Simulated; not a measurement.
Start of a relaxation of (C)6/(BN)8 zinc blende (110) superlattice on BN:

```
CELL_PARAMETERS angstrom
      2.56304     0.00000     0.00000
      0.00000     3.62470     0.00000
      0.00000     0.00000    17.72523
ATOMIC_POSITIONS crystal
  C  0.00000 0.00000 0.00000
  C  0.50000 0.25000 0.00000
  C  0.50000 0.50000 0.07027
  C  0.00000 0.75000 0.07027
  C  0.00000 0.00000 0.14054
  C  0.50000 0.25000 0.14054
  C  0.50000 0.50000 0.21080
  C  0.00000 0.75000 0.21080
  C  0.00000 0.00000 0.28107
  C  0.50000 0.25000 0.28107
  C  0.50000 0.50000 0.35134
  C  0.00000 0.75000 0.35134
  B  0.00000 0.00000 0.42262
  N  0.50000 0.25000 0.42262
  B  0.50000 0.50000 0.49492
  N  0.00000 0.75000 0.49492
  B  0.00000 0.00000 0.56722
  N  0.50000 0.25000 0.56722
  B  0.50000 0.50000 0.63952
  N  0.00000 0.75000 0.63952
  B  0.00000 0.00000 0.71182
  N  0.50000 0.25000 0.71182
  B  0.50000 0.50000 0.78412
  N  0.00000 0.75000 0.78412
  B  0.00000 0.00000 0.85642
  N  0.50000 0.25000 0.85642
  B  0.50000 0.50000 0.92872
  N  0.00000 0.75000 0.92872
```

The numbers are results of PBE (plane waves to 420 eV, PAW), not measurements. Scalar-relativistic, without spin–orbit coupling. Its k-point mesh 9×7×2, Fermi–Dirac width 0.01 eV.

Held fixed: cell quantities a, b, angles; free forces relaxed under 0.02 eV/Å.

Task: What does it relax into, and how much energy is released?

Result: The energy falls by 0.198 eV, and the end has space group Pmn2_1, which the start had and the run cannot lower.

```
CELL_PARAMETERS angstrom
      2.56304     0.00000     0.00000
      0.00000     3.62470     0.00000
      0.00000     0.00000    17.84567
ATOMIC_POSITIONS crystal
  C  0.00000 0.99056 0.99952
  C  0.50000 0.23610 0.99959
  C  0.50000 0.48423 0.07001
  C  0.00000 0.73327 0.06929
  C  0.00000 0.98525 0.14009
  C  0.50000 0.23504 0.14064
  C  0.50000 0.48525 0.21125
  C  0.00000 0.73504 0.21070
  C  0.00000 0.98423 0.28133
  C  0.50000 0.23327 0.28205
  C  0.50000 0.49056 0.35181
  C  0.00000 0.73610 0.35175
  B  0.00000 0.00331 0.42407
  N  0.50000 0.26014 0.42374
  B  0.50000 0.51290 0.49598
  N  0.00000 0.76216 0.49676
  B  0.00000 0.01164 0.56809
  N  0.50000 0.26156 0.56768
  B  0.50000 0.51195 0.63966
  N  0.00000 0.76189 0.63992
  B  0.00000 0.01195 0.71167
  N  0.50000 0.26189 0.71141
  B  0.50000 0.51164 0.78324
  N  0.00000 0.76156 0.78366
  B  0.00000 0.01290 0.85535
  N  0.50000 0.26216 0.85457
  B  0.50000 0.50331 0.92727
  N  0.00000 0.76014 0.92760
```
